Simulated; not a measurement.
Amorphous Si₂₄O₄₈C, 73 atoms at 2.20 g/cm³, one PBE-relaxed geometry, zone centre. Methods: PBE, scalar-relativistic without spin-orbit coupling; r2SCAN, scalar-relativistic without spin-orbit coupling. Plane waves to 420 eV (r2SCAN 500 eV). PBE ran without spin polarisation, r2SCAN with it. At PBE the levels at both edges of the gap are localised (band-tail or defect states), and the nearest spread-out levels lie 5.1 eV apart at the zone centre. The small spacing between the localised levels is near the smearing width and the bands' dispersion over the mesh, so it is a value of this cell and mesh.

A CHGNet melt-quench gave the starting glass, which DFT then relaxed. O atoms were pushed apart under 1.9 Å during the dynamics, to hinder bonds among them. The hot cell started wider than the set density and was brought back towards it in steps. It is the lowest in DFT energy of 2 quenches. It is a model cell: composition and starting density were chosen by hand, and all elements were melted together. No dispersion term was used. Its density started from a set value of 2.20 and ended at 2.20 g/cm³. The quench (nominally 480 K/ps over its main leg) was far faster than any real one, so the model tends to hold more defects than a real film. Values belong to this one cell and scatter from quench to quench. The volume was held where the preparation left it and the shape relaxed, at a PBE pressure of -1.4 GPa (tension). Stress components on the final sampling reach 1.7 GPa. On a 2×2×2 Γ-centred mesh force components of up to 0.12 eV/Å stay, since the relaxation ran on the zone centre alone. Cycles of charging lowered its energy after that relaxation.

The relaxation ran on the zone centre alone. At PBE the gap between localised states is 0.05 eV on a 2×2×2 Γ-centred mesh, and also about 0.05 eV at the zone centre alone, not far above the smearing width of 0.02 eV.

What zone-centre spacing does r2SCAN give, roughly?

0.30 eV; its state has two unpaired spins, which the PBE run without spin polarisation could not show, so the change from PBE is not the functional's alone.

The highest filled and the lowest empty state spread over these numbers of atoms (participation numbers): PBE: 3.6 and 5.2; r2SCAN: 6.4 and 5.6.
